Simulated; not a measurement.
wurtzite GaN, (10-10) cell, strained to ZnO -3.0% (held in plane at the lattice of ZnO strained by -3 %): strain -1.15 and -2.07 % in plane, +0.98 % along the normal after relaxing.

```yaml
crystal:
  lattice:
    - [3.18110, 0.00000, 0.00000]
    - [0.00000, 5.13499, 0.00000]
    - [0.00000, 0.00000, 5.62829]
  atoms:
    - { symbol: Ga, position: [0.00000, 0.99796, 0.99943] }
    - { symbol: N, position: [0.00000, 0.37804, 0.99794] }
    - { symbol: Ga, position: [0.50000, 0.49796, 0.16723] }
    - { symbol: N, position: [0.50000, 0.87804, 0.16873] }
    - { symbol: Ga, position: [0.50000, 0.99796, 0.49943] }
    - { symbol: N, position: [0.50000, 0.37804, 0.49794] }
    - { symbol: Ga, position: [0.00000, 0.49796, 0.66723] }
    - { symbol: N, position: [0.00000, 0.87804, 0.66873] }
```

Values marked by level come from PBE (plane waves to 420 eV, PAW); PBE with spin-orbit coupling (plane waves to 420 eV, PAW); HSE06 (plane waves to 420 eV, PAW); HSE06 with spin-orbit coupling (plane waves to 420 eV, PAW). Geometries and values that name no level are of the first. Values not marked SOC have no spin–orbit coupling; PBE gaps are too small against experiment. Its k-point mesh 10×6×6, Fermi–Dirac width 0.01 eV. HSE06 ran on meshes of its own (6×4×4, 5×3×3); its edges and gaps are taken over the mesh and over extra points off it, mostly where PBE has its edges.

All levels ran on one geometry.

```csv
level,mesh,gap (eV),valence edge over the mean potential (eV),conduction edge (eV)
PBE,10×6×6,1.85,4.38,6.23
HSE06,6×4×4,[?],[?],[?]
PBE+SOC,10×6×6,1.84,4.39,6.23
HSE06+SOC,5×3×3,[?],[?],[?]
```

Question: Fill in the missing entries.

Answer: 
- HSE06, gap (eV): 3.10
- HSE06, valence edge over the mean potential (eV): 3.56
- HSE06, conduction edge (eV): 6.66
- HSE06+SOC, gap (eV): 3.10
- HSE06+SOC, valence edge over the mean potential (eV): 3.57
- HSE06+SOC, conduction edge (eV): 6.66
